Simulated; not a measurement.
A 65-atom cell of S interstitial in rock-salt PbS, charge 0, off equilibrium (a step of a relaxation). Computed with PBE, PAW (plane waves to 420 eV). 2×2×2 shifted k-points, no spin polarisation. The relaxation began from the geometry relaxed at the charge before, with small random moves. Other starts of this defect can end lower.

```
65
Lattice="12.017 0.000 0.000 0.000 12.017 0.000 0.000 0.000 12.017" Properties=species:S:1:pos:R:3 pbc="T T T"
Pb    -0.035     0.003     0.012
Pb     0.054     2.955     3.050
Pb     3.152    -0.164     2.712
Pb     3.007     3.041     0.013
S     -0.147    -0.079     2.874
S     -0.008     3.013     0.076
S      2.963     0.035    -0.075
S      3.083     3.125     2.885
Pb    -0.289    -0.174     6.180
Pb    -0.021     3.022     9.010
Pb     2.947     0.047     9.126
Pb     3.147     3.290     6.166
S     -0.004     0.033     9.014
S     -0.139     3.121     6.088
S      3.253    -0.211     6.224
S      2.974     3.010     8.995
Pb    -0.015     5.995     0.020
Pb    -0.019     9.013     2.993
Pb     3.005     5.997     2.965
Pb     2.984     8.994    -0.046
S     -0.010     5.942     2.998
S     -0.016     9.018    -0.026
S      2.991     6.050    -0.033
S      2.967     9.027     3.005
Pb    -0.041     5.983     6.009
Pb    -0.017     8.986     9.039
Pb     2.981     6.061     9.038
Pb     2.949     8.903     5.963
S     -0.009     6.040     9.018
S     -0.007     9.021     5.981
S      2.967     6.076     5.977
S      2.999     9.024     9.009
Pb     6.027     0.013    -0.049
Pb     6.023     3.031     2.979
Pb     9.018     0.004     2.968
Pb     9.034     3.020     0.021
S      6.003     0.032     3.009
S      6.014     3.017    -0.033
S      8.977     0.012    -0.027
S      9.080     3.011     2.997
Pb     6.133     0.043     5.972
Pb     6.030     3.021     9.043
Pb     8.954     0.018     9.043
Pb     9.025     3.046     6.009
S      5.999     0.005     9.011
S      5.995     3.003     5.980
S      8.944     0.031     5.975
S      8.976     3.010     9.017
Pb     6.018     6.019    -0.005
Pb     6.026     8.988     2.992
Pb     9.035     5.988     2.989
Pb     8.999     8.997    -0.009
S      6.008     6.038     2.999
S      5.989     9.028    -0.007
S      8.997     6.018    -0.011
S      8.975     9.018     2.998
Pb     6.032     6.067     5.995
Pb     6.019     8.999     9.030
Pb     9.003     6.018     9.021
Pb     8.958     8.982     5.998
S      5.995     6.013     9.008
S      5.998     9.018     6.006
S      8.973     6.040     5.997
S      9.002     9.023     8.999
S      1.911     1.060     4.942
```

Which atoms (counted from 1) feel the largest forces, and how much energy is released by the end of this relaxation?


| atom | Fx | Fy | Fz | size (eV/Å) |
|---|---|---|---|---|
| S65 | 1.26 | -1.22 | 1.17 | 2.11 |
| S15 | -0.82 | 0.70 | -0.72 | 1.29 |
| Pb3 | -0.14 | 0.23 | 0.35 | 0.44 |
| Pb12 | -0.11 | -0.32 | -0.21 | 0.40 |
| Pb9 | 0.26 | 0.20 | -0.18 | 0.37 |
Relaxation lowers the energy by 0.49 eV.
